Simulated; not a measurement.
## CuAu, response to strain

Take CuAu (space group P4/mmm, No. 123; relaxed with 0.1 eV smearing) as the base.

```yaml
crystal:
  lattice:
    - [2.86941, 0.00000, 0.00000]
    - [0.00000, 2.86941, 0.00000]
    - [0.00000, 0.00000, 3.64523]
  atoms:
    - { symbol: Cu, position: [0.00000, 0.00000, 0.00000] }
    - { symbol: Au, position: [0.50000, 0.50000, 0.50000] }
```

Cartesian axes are those of the cell as printed.

Strains are applied to the cell and any free atomic positions relax.

The values are results of PBE (plane waves to 420 eV, PAW, spin-orbit coupling left out), not measurements.

Notes on the quantities. energy relative to the base: free energy F; pressure: mean of the normal stresses, compression positive.

```tsv
change	energy relative to the base	pressure	volume per atom
base	0 meV/atom	0.0 GPa	15.01 Å³
uniaxial strain ε_xx = −2.50 %	+5.5 meV/atom	3.9 GPa	14.63 Å³
uniaxial strain ε_xx = −2.00 %	(withheld)	3.1 GPa	14.71 Å³
uniaxial strain ε_xx = −1.00 %	(withheld)	1.5 GPa	14.86 Å³
uniaxial strain ε_xx = −0.50 %	+0.2 meV/atom	0.7 GPa	14.93 Å³
uniaxial strain ε_xx = +0.50 %	+0.2 meV/atom	-0.7 GPa	15.08 Å³
uniaxial strain ε_xx = +1.50 %	+1.6 meV/atom	-2.0 GPa	15.23 Å³
uniaxial strain ε_xx = +2.00 %	+2.9 meV/atom	-2.6 GPa	15.31 Å³
uniaxial strain ε_xx = +2.50 %	+4.4 meV/atom	-3.2 GPa	15.38 Å³
uniaxial strain ε_xx = +3.00 %	+6.2 meV/atom	-3.8 GPa	15.46 Å³
```

### Question
Complete the table.

### Answer

- uniaxial strain ε_xx = −2.00 %, energy relative to the base: +3.5 meV/atom
- uniaxial strain ε_xx = −1.00 %, energy relative to the base: +0.8 meV/atom

No phonon test of stability was made. All final runs are without spin polarisation.

The program is a quantum-chemistry and plane-wave code.
